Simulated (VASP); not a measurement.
## KI: transverse stress against strain

KI (rock salt, Fm-3m, 43.248 Å³/atom and stress up to 0.03 GPa in the relaxed cell, cube axes along x, y and z) under an equal strain ε along x and y, with z held. PBEsol in VASP (plane waves, PAW), 480 eV, 8×8×8 Γ-centred mesh, Gaussian smearing 0.05 eV; ions are relaxed, or left where forces stay under 0.02 eV/Å, within the symmetry of each cell. Stress is positive for a compressed cell.

Here s stands for strain and y for stress zz.

```
strain (%)  stress zz (GPa)
----------  ---------------
-1.50                  0.07
-1.00                  0.04
-0.50                  0.00
0.00                  -0.03
0.50                  -0.07
1.00                  -0.10
1.50                  -0.13
3.00                      ?
```

Taking a straight line for y over the 7 complete rows: Means: s 0, y -0.031. About the means, the sum of products is -0.47500 and the sum of squares of s is 7.0000; the slope is their ratio. Least squares gives y = -0.031 - 0.0679·s. Residuals (row less fit): -0.001, 0.003, -0.003, 0.001, -0.005, -0.001, 0.003; standard error 0.003 (degrees of freedom: 5). The slope gives the elastic constant 2C12 = 6.8 ± 0.1 GPa (± standard error of the fit, which holds the terms cut off).

Q: Predict the withheld y at s = 3.00 from the fit, and compare with the calculation.

A: y = -0.031 - 0.0679 × 3.0 = -0.235 GPa. The calculation gives -0.23 GPa, which the fit meets to the printed digits. The row lies outside the fitted rows, so this is an extrapolation. The scatter of the fitted rows lies at the last printed digit.

Spin-orbit coupling is left out, which can shift these values for the heavy elements here. Rows are the converged runs of the series near zero and its far end, less any whose ions stayed unrelaxed beside relaxed ones; series whose fitted rows scatter by over a few per cent of the range, as at a crossing or softening among them, aren't shown in this form. Most that stay on the fit to the last digits aren't either.
